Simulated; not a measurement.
Start of a relaxation of (Si,Ge) alloy cell GeSi (hexagonal diamond (lonsdaleite) start), prepared with a machine-learned potential:

```xyz
32
Lattice="0.0077 -6.8502 -6.5376 -0.0036 6.8437 -6.5308 7.9101 -0.0033 6.5317" Properties=species:S:1:pos:R:3 pbc="T T T"
Ge     2.0453    -1.1542    -6.0802
Ge     7.8897     2.2698     0.3510
Si     7.9207    -4.5868     0.3927
Si     5.8774    -1.1084     0.4692
Ge     3.9468     2.2951    -6.0731
Si     3.9981     2.3043     0.3695
Ge     1.9566    -1.1972     0.3868
Si     5.9521    -1.2053    -6.2199
Si     3.9917    -2.2656    -0.3766
Ge     1.9966     1.1674    -0.4287
Si     1.9941     1.1337    -6.9118
Si    -0.0298     4.5589    -7.0293
Si     5.8872     1.1062    -0.3854
Ge     5.9509     1.1043    -6.9758
Si     4.0166    -2.3221    -6.9803
Ge    -0.0386    -2.2740    -6.8822
Ge     3.9173    -2.2583    -2.8105
Si     1.9963     1.1457    -2.8597
Ge     1.9925     1.1659    -9.3463
Si    -0.0025    -2.2011    -2.8716
Ge     5.9032     1.1476    -2.8190
Si     5.9276     1.0558     3.6620
Si     4.0082     4.5236    -2.8156
Ge    -0.0192    -2.2891    -9.3654
Si     1.9494    -1.0873    -3.6439
Ge     7.8938     2.2307     2.8432
Ge     7.9047     2.3388    -3.7050
Si     5.9209    -1.1678     2.8561
Si     3.9127     2.2948    -3.6340
Ge     4.0163    -4.5669    -3.7294
Ge     2.0367    -1.1723   -10.1943
Ge     5.9125    -1.1418    -3.7787
```

These are PBE (plane waves to 420 eV, PAW) values and carry that method's errors. No spin–orbit coupling. Its k-point mesh 3×3×3, Fermi–Dirac width 0.01 eV.

Held fixed: nothing of the cell; free forces relaxed under 0.03 eV/Å.

Q: What does it relax into, and how much energy is released?

A: The energy falls by 0.063 eV, and the end has space group P1.

```xyz
32
Lattice="0.0015 -6.8257 -6.5220 -0.0024 6.8256 -6.5220 7.8855 -0.0022 6.5225" Properties=species:S:1:pos:R:3 pbc="T T T"
Ge     2.0183    -1.1337    -6.0782
Ge     7.8674     2.2580     0.3570
Si     7.8791    -4.5511     0.4114
Si     5.8624    -1.1140     0.4642
Ge     3.9292     2.2965    -6.0797
Si     3.9803     2.2959     0.3797
Ge     1.9641    -1.1610     0.3816
Si     5.9268    -1.1836    -6.1694
Si     3.9703    -2.2583    -0.3872
Ge     1.9828     1.1862    -0.4301
Si     1.9817     1.1384    -6.9217
Si    -0.0245     4.5508    -6.9901
Si     5.8747     1.1059    -0.3901
Ge     5.9305     1.1054    -6.9522
Si     3.9858    -2.2971    -6.9489
Ge    -0.0484    -2.2646    -6.8775
Ge     3.9273    -2.2595    -2.8190
Si     2.0008     1.1366    -2.8693
Ge     1.9793     1.1370    -9.3476
Si    -0.0034    -2.1982    -2.8633
Ge     5.8779     1.1648    -2.8290
Si     5.9090     1.0769     3.6543
Si     3.9751     4.5229    -2.8227
Ge    -0.0203    -2.3053    -9.3545
Si     1.9629    -1.1038    -3.6327
Ge     7.8813     2.2048     2.8473
Ge     7.8822     2.3391    -3.6781
Si     5.8950    -1.1554     2.8634
Si     3.9111     2.2988    -3.6399
Ge     3.9836    -4.5629    -3.7056
Ge     2.0012    -1.1791   -10.1763
Ge     5.9097    -1.1263    -3.7393
```
